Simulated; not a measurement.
# Unnamed-code run on Zr (P-3m1, 2 atoms in the cell): self-consistent single point

Level of theory: PBE, PAW files (plane waves; the unnamed code).

Input as run:

Unnamed-code input:
```yaml
crystal:
  lattice:
    - [1.62307500, -2.81124800, 0.00000000]
    - [1.62307500, 2.81124800, 0.00000000]
    - [0.00000000, 0.00000000, 5.17575000]
  atoms:
    - { symbol: Zr, position_ang: [1.62307500, 0.93708454, 1.34393524] }
    - { symbol: Zr, position_ang: [1.62307500, -0.93708454, 3.88181250] }
basis:
  ecutwfc: 420.0
kpoints:
  mp_grid:
    grid: [12, 12, 7]
hamiltonian:
  xc: pbe
  pseudopotentials:
    paw: { folder: ./paw }
    kind: paw
scf:
  occupations:
    method: gaussian
    width: 0.1
output:
  forces: true
  eigenvalues: true
  stress: true
```

Output, abridged:

```
WARN the atoms were moved onto the symmetric positions of the space group found under crystal.symmetry.tolerance 1.0e-5 (fractional …
WARN dft: RAYON_NUM_THREADS=1 ignored (pool sized by the plan → 1); use --threads N
Pseudopotentials: kind: paw
Pseudopotential: Zr, paw, valence charge 12
Crystal: 2 atoms, lattice volume = 47.233 Å³
Basis set: ecut = 420 eV, 941 PW (Γ), exchange–correlation on 48×48×72 points (8 copies of the dense FFT grid, shifted against one another)
Bands: 16, of which v1, the nominal top of the filled ones, is band 12 counted from 1 (11 counted from 0)
Symmetry: 12 space group operations
Space group: P-3m1 (ITA 164), of the structure as read, at distance tolerance 3.6e-5 Å
k-points: 112 of 1008
Initial density: superposition of atomic densities (chi_scale 0.1, normalization cell)
Initial wavefunctions: pseudopotential atomic-orbital guess
Eigensolver: davidson
Functional: x = pbe(κ = 0.804, μ = 0.2195149727645171), c = pbe(β = 0.06672455060314922)
SCF iter   1: F=—  HF=-8367.895466 eV  |F-HF|=—  |Δ(HF+E_count)|=         —  Δρ=2.93e-2  dr2=5.44e-1  ethr=3.10e-3  ⟨swp⟩=4.9  Hψ=7645  notcnv=0
all-band conjugate gradients solve this SCF's bands
preconditioner: auto → Kerker (q_TF=auto, 2.437 Å⁻¹)
SCF iter   2: F=—  HF=-8367.770796 eV  |F-HF|=—  |Δ(HF+E_count)|=   1.25e-1  Δρ=1.78e-2  dr2=1.94e-1  ethr=2.27e-3  ⟨swp⟩=2.0  Hψ=3088  notcnv=0  defer=7
SCF iter   3: F=—  HF=-8367.718055 eV  |F-HF|=—  |Δ(HF+E_count)|=   5.27e-2  Δρ=2.32e-3  dr2=1.79e-3  ethr=8.07e-4  ⟨swp⟩=3.0  Hψ=3546  notcnv=0  defer=7
SCF iter   4: F=—  HF=-8367.718157 eV  |F-HF|=—  |Δ(HF+E_count)|=   1.03e-4  Δρ=4.05e-4  dr2=6.78e-5  ethr=7.47e-6  ⟨swp⟩=2.0  Hψ=3119  notcnv=0  defer=7
SCF iter   5: F=—  HF=-8367.718159 eV  |F-HF|=—  |Δ(HF+E_count)|=   1.97e-6  Δρ=6.04e-5  dr2=1.34e-6  ethr=2.83e-7  ⟨swp⟩=2.0  Hψ=2200  notcnv=0  defer=7
SCF iter   6: F=-8367.718159 eV  HF=-8367.718159 eV  |F-HF|=1.56e-9  |Δ(HF+E_count)|=   9.70e-8  Δρ=1.18e-5  dr2=5.61e-8  ethr=4.17e-10  ⟨swp⟩=5.3  Hψ=8217  notcnv=0
SCF 1 converged in 6 iterations: F = -8367.718159 eV  dr2 = 5.61e-8
SCF converged after 6 iterations
Free energy (F): -8367.718159 eV
Harris-Foulkes:  -8367.718159 eV  (|F-HF|=1.56e-9)
Internal energy: -8367.706497 eV  (E = F + TS)
E sigma→0 (E₀):  -8367.712328 eV
Entropy (-TS):   -0.011663 eV (-5.831 meV/atom)
Fermi energy:    13.759825 eV
--- Per-component energies (eV) ---
  E_band       = -200.328660
  E_kinetic    = 630.469256
  E_local      = -1222.642250  (includes V_loc(G=0)·N_el)
  E_nonlocal   = 149.976537
  E_hartree    = 397.501983
  E_xc         = -308.755237
  E_vxc        = -364.755983  (∫ρ·V_xc dr)
  E_paw        = -5927.689868  (= ΣΔE_a)
  E_vpaw       = -188.377322  (= ΣTr[D̂ρ^β])
  E_aug_tail   = -0.000050  (compensation charges beyond the density's cutoff)
  E_ewald      = -2086.566869
  E_smearing   = -0.011663  (= −TS)
  E_closure    = 0.000000  (closes the sum)
  Σ components = -8367.718159   (vs F -8367.718159, Δ=0.00e0)
--- Forces (eV/Å), atoms counted from 1 ---
  atom   1  Zr    -0.00000000    -0.00000000    -0.17399901
  atom   2  Zr    -0.00000000     0.00000000     0.17399901
  max |Σ_I F_I| component: 5.55e-17 eV/Å
--- Stress (GPa, compression-positive) ---
       -0.857777       0.000000      -0.000000
        0.000000      -0.857777      -0.000000
       -0.000000       0.000000      -0.468727
  P = ⅓ Tr σ = -0.7281 GPa (-7.281 kbar)
  The stress holds the Pulay correction. Without it, at fixed plane waves, as pw.x and ABINIT print it: P = -0.7340 GPa
--- Band table (eV; the first three rows and the last of 112) ---
  k-point 0: bands = ["-35.1105", "-34.9637", "-13.6138", "-12.7802", "-12.7802", "-12.6499", "-12.6437", "-12.6437", "8.1245", "10.7516", "14.6006", "14.6006", "14.6610", "14.9491", "15.2640", "15.2640"]
  k-point 1: bands = ["-35.1036", "-34.9709", "-13.5694", "-12.7737", "-12.7737", "-12.7004", "-12.6504", "-12.6504", "8.2919", "10.7342", "14.4462", "14.5167", "14.5167", "14.7321", "15.1466", "15.1466"]
  k-point 2: bands = ["-35.0841", "-34.9909", "-13.4441", "-12.8394", "-12.7555", "-12.7555", "-12.6688", "-12.6688", "8.7649", "10.5919", "13.9314", "14.3592", "14.4185", "14.4185", "14.8763", "14.8763"]
  k-point 111: bands = ["-34.9476", "-34.9476", "-13.3845", "-13.3845", "-13.2061", "-13.1257", "-12.8080", "-12.8080", "12.3394", "12.3394", "12.3436", "12.6020", "13.7112", "13.7112", "15.5484", "16.0650"]
```

The run converged in 6 iterations.

The starting cell has typed, rounded lattice constants, without a prior relaxation at this level. Its lattice was rescaled by up to half a per cent. One atom was moved a little off its site on purpose. The unnamed code's pressure includes its estimate of the finite-basis (Pulay) stress.
